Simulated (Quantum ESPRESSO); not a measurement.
# Short convergence ladders for a (001) slab of Zn (cut from a parent of space group no. 194; 4 atoms in the cell)

```
Zn
1.0
    2.67330     0.00000     0.00000
   -1.33665     2.31515     0.00000
    0.00000     0.00000    21.46212
Zn
4
Cartesian
  1.33665   0.77171   9.48741
  0.00000   1.54343   7.00000
  1.33665   0.77171  14.46212
  0.00000   1.54343  11.97470
```

Base method: PBE, PSlibrary PAW (PBE) pseudopotentials (plane waves; Quantum ESPRESSO).

Base settings: ecutwfc = 50 Ry; ecutrho = 300 Ry; occupations = smearing; smearing = gauss; degauss = 0.0073499 Ry; potentials = {Zn: Zn.pbe-dn-kjpaw_psl.1.0.0.UPF}; K_POINTS = automatic 7 7 1 0 0 0; conv_thr = 1e-10 Ry; mixing_beta = 0.2.

The count of work is k-points × plane waves × bands × iterations; it is no time. 

**The vacuum**

The mesh stays at the base's, so the ladder's end is converged at best in this setting alone.

Only quantities that move along the ladder and can be compared are tabulated.

```tsv
vacuum between outermost atoms (Å)	free energy less the last step's (meV/atom)	largest difference of a force vector from the last step's (eV/Å)	count of work / last
3.0	-12.08	0.313	0.26
5.0	-9.71	0.037	0.36
7.0	-2.03	0.008	0.41
10.0	-0.22	0.001	0.50
14.0	-0.13	0.001	0.57
30.0	0.00	0.000	1.0
```

Smallest vacuum between outermost atoms (Å) that holds the free energy within 0.5 meV/atom of the last step, with all finer ones: 10.0; the step before is off by 2.0 meV/atom.

Smallest vacuum between outermost atoms (Å) that holds the forces within 0.005 eV/Å of the last step, with all finer ones: 10.0; the step before is off by 0.008 eV/Å.

**The k-point mesh**

Only quantities that move along the ladder and can be compared are tabulated.

```tsv
K_POINTS	free energy less the last step's (meV/atom)	largest difference of a force vector from the last step's (eV/Å)	count of work / last
automatic 3 3 1 0 0 0	191.96	0.266	0.029
automatic 5 5 1 0 0 0	63.61	0.101	0.039
automatic 7 7 1 0 0 0	-13.86	0.224	0.063
automatic 8 8 1 0 0 0	24.71	0.250	0.084
automatic 10 10 1 0 0 0	-3.02	0.158	0.11
automatic 36 36 1 0 0 0	0.00	0.000	1.0
```

Coarsest K_POINTS that holds the forces within 0.02 eV/Å: not settled: the last two steps still differ by 0.16 eV/Å, over half the tolerance, so the ladder does not show it.

Coarsest K_POINTS that holds the free energy within 5 meV/atom: not settled: the last two steps still differ by 3.0 meV/atom, over half the tolerance, so the ladder does not show it.

**The plane-wave cutoff**

Moved along: ecutrho.

The mesh stays at the base's, so the ladder's end is converged at best in this setting alone.

Only quantities that move along the ladder and can be compared are tabulated.

```tsv
ecutwfc	free energy less the last step's (meV/atom)	largest difference of a force vector from the last step's (eV/Å)	count of work / last
25 Ry	6145.02	0.095	0.13
30 Ry	1123.38	0.039	0.17
35 Ry	177.38	0.007	0.21
50 Ry	54.14	0.001	0.33
60 Ry	12.35	0.000	0.47
100 Ry	0.00	0.000	1.0
```

Coarsest ecutwfc that holds the free energy within 5 meV/atom: not settled: the last two steps still differ by 12 meV/atom, over half the tolerance, so the ladder does not show it.

Coarsest ecutwfc that holds the forces within 0.005 eV/Å of the last step, with all finer ones: 50 Ry, at 0.33 of the last step's count of work; the step before is off by 0.007 eV/Å.

On the base run: the starting cell has typed, rounded lattice constants, without a prior relaxation at this level. The slab is cut from that crystal, and its faces are unrelaxed. Its lattice was rescaled by up to half a per cent. Without a gap this mesh is coarse (it stands for a supercell whose shortest in-plane vector is 19 Å).
